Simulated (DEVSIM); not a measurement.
Device: Al/Ta2O5/p-In0.53Ga0.47As capacitor, at 300 K.

Layer 1 from the left is Ta2O5, thickness (nm) 3.30. Layer 2 from the left is In0.53Ga0.47As, thickness (nm) 1100, Na (cm⁻³) 2.9e17.

Metal gate on the left, work function 4.1 eV. Fixed charge at the semiconductor interface 2.2e10 cm⁻² (in units of +e); no interface traps.

The device is made up for the run: typed textbook-type constants, with dimensions and the other settings drawn at random. Values at 300 K.

Ta2O5: gap (eV) 4.4, affinity (eV) 3.3, permittivity 24. In0.53Ga0.47As: gap (eV) 0.74, affinity (eV) 4.51, permittivity 13.9, Nc (cm⁻³) 2.1e17, Nv (cm⁻³) 7.7e18.

Model (solved in DEVSIM): 1D Poisson equation in equilibrium, Boltzmann statistics, complete ionisation; no quantum confinement or tunnelling. Metal contacts follow the ideal Schottky-Mott rule: no Fermi-level pinning, no interface dipoles.

**Question.** What does the simulation give for the flat-band voltage, the minimum of the low-frequency capacitance?

**Answer.** flat-band voltage -1.07 V; minimum of the low-frequency capacitance 0.227 μF/cm².
